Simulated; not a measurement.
zinc blende GaAs, (001) cell, strained to GaAs +1.0% (held in plane at the lattice of GaAs strained by +1 %): strain +1.03 and +1.03 % in plane, -0.90 % along the normal after relaxing.

```yaml
crystal:
  lattice:
    - [4.10481, 0.00000, 0.00000]
    - [0.00000, 4.10481, 0.00000]
    - [0.00000, 0.00000, 5.69385]
  atoms:
    - { symbol: Ga, position: [0.00000, 0.00000, 0.00000] }
    - { symbol: As, position: [0.50000, 0.00000, 0.25000] }
    - { symbol: Ga, position: [0.50000, 0.50000, 0.50000] }
    - { symbol: As, position: [0.00000, 0.50000, 0.75000] }
```

Methods: PBE (plane waves to 420 eV, PAW); r2SCAN (plane waves to 500 eV, PAW); PBE with spin-orbit coupling (plane waves to 420 eV, PAW); HSE06 (plane waves to 420 eV, PAW); HSE06 with spin-orbit coupling (plane waves to 420 eV, PAW). Geometries and values that name no level are of the first. Values not marked SOC have no spin–orbit coupling; PBE gaps are too small against experiment. Its k-point mesh 8×8×6, Fermi–Dirac width 0.01 eV. HSE06 ran on meshes of its own (5×5×4, 4×4×3); its edges and gaps are taken over the mesh and over extra points off it, mostly where PBE has its edges.

All levels ran on one geometry.

| level | mesh | gap (eV) | valence edge over the mean potential (eV) | conduction edge (eV) |
|---|---|---|---|---|
| PBE | 8×8×6 | under 0.05 | – | – |
| r2SCAN | 8×8×6 | 0.47 | 1.33 | 1.79 |
| HSE06 | 5×5×4 | ___ | ___ | ___ |
| PBE+SOC | 8×8×6 | under 0.05 | – | – |
| HSE06+SOC | 4×4×3 | ___ | ___ | ___ |

**Question.** What belongs in the gaps?

**Answer.** 
- HSE06, gap (eV): 0.83
- HSE06, valence edge over the mean potential (eV): 1.19
- HSE06, conduction edge (eV): 2.02
- HSE06+SOC, gap (eV): 0.75
- HSE06+SOC, valence edge over the mean potential (eV): 1.28
- HSE06+SOC, conduction edge (eV): 2.03
